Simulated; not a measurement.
Worked sum: energy change on adding O to slab B from O2 (gas)

This concerns the energy change on adding O to slab B from O2 (gas). Reaction: cell B + 1/2 O2 (gas) → cell A. A negative value means that the right-hand side lies lower.

A: a slab of TiC (rock salt, Fm-3m) cut along (100), 13 atoms, oblique cell of 3.06 × 4.33 Å (9.4 Å²), symmetry P4mm within 0.02 Å, 12.7 Å thick under 16 Å of vacuum, in-plane vectors held at the crystal's; planes from bottom to top: TiC × 6 | O, its two faces unlike (dipole correction applied); added, foreign or displaced atoms, above the top plane: O bound to 1 Ti at 1.69 Å; against B it holds O more, on a cell with two atoms a plane. Spin state of A with PBE: run without spin.

B: a slab of TiC (rock salt, Fm-3m) cut along (100), 12 atoms, oblique cell of 3.06 × 4.33 Å (9.4 Å²), symmetry P4/nmm within 0.02 Å, 10.9 Å thick under 16 Å of vacuum, in-plane vectors held at the crystal's; planes from bottom to top: TiC × 6; all atoms within 0.5 Å of the crystal's sites, in a cell too small to show a reconstruction; spin state with PBE: run without spin.

The program with PAW potentials; structures come from PBE relaxations, nuclei static, no net charge. The program runs with its PAW set soft_1. Other levels take these structures. The lattices are those relaxed with PBE, so at other levels the solids can be strained, which adds to the spread. A dispersion term (D3(BJ), or D4 for r2SCAN) was computed beside these levels and is taken off wherever the name lacks it. Space groups of crystals are read within 0.01 Å. Cell A has symmetry P4mm within 0.02 Å and got no random move, so less symmetric positions, which may lie lower, weren't tried.

Total energies of the cells in eV, at zero smearing width. They compare only within one column; the weights balance every element.

```csv
cell,atoms,weight,PBE,LDA
A: TiC(100) slab with O,13,+1,-17076.15874,-16720.50044
B: TiC(100) slab,12,−1,-16511.74183,-16168.39540
O2 (gas),2,−1/2,-1129.95062,-1104.71534
```

PBE: (-17076.15874) − (-16511.74183) − 1/2 × (-1129.95062) = 0.558 eV.

LDA: (-16720.50044) − (-16168.39540) − 1/2 × (-1104.71534) = 0.253 eV.

What follows from the PBE value: Per mole of the reaction as written, 0.558 eV × 96.485 = 53.8 kJ.
